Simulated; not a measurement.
Start from VPt2 (space group Immm, No. 71; a = 2.7103 Å, b = 3.7824 Å, c = 8.3007 Å; relaxed with 0.1 eV smearing). Axes: x, y, z lie along a, b, c of the conventional cell.

Method: DFT with PBEsol, PAW potentials and a 420 eV plane-wave cutoff, no spin-orbit coupling.

Strains are applied to the cell and any free atomic positions relax; under biaxial strain the out-of-plane vector relaxes too.

One change was made to it. Results:

```tsv
quantity	base	after
energy relative to the base (free energy F)	0 meV/atom	+0.459 eV/atom
pressure (mean of the normal stresses, compression positive)	0.0 GPa	75.8 GPa
```

**Question.** Name the change that was made.
A) uniaxial strain ε_yy = +0.94 %
B) biaxial strain +1.86 %, plane normal [001], relaxed out of plane
C) biaxial strain +2.76 %, plane normal [001], relaxed out of plane
D) biaxial strain −1.52 %, plane normal [001], relaxed out of plane
E) isotropic strain −5.74 %

**Answer.** E, isotropic strain −5.74 %. For comparison, the energy relative to the base in the other runs: biaxial strain +1.86 %, plane normal [001], relaxed out of plane gives +15 meV/atom; uniaxial strain ε_yy = +0.94 % gives +1.5 meV/atom; biaxial strain −1.52 %, plane normal [001], relaxed out of plane gives +11 meV/atom; biaxial strain +2.76 %, plane normal [001], relaxed out of plane gives +32 meV/atom.

Stability against distortions was not tested. Starting moments died away, wholly or in part, for the base; another magnetic solution may exist. All final runs are without spin polarisation.
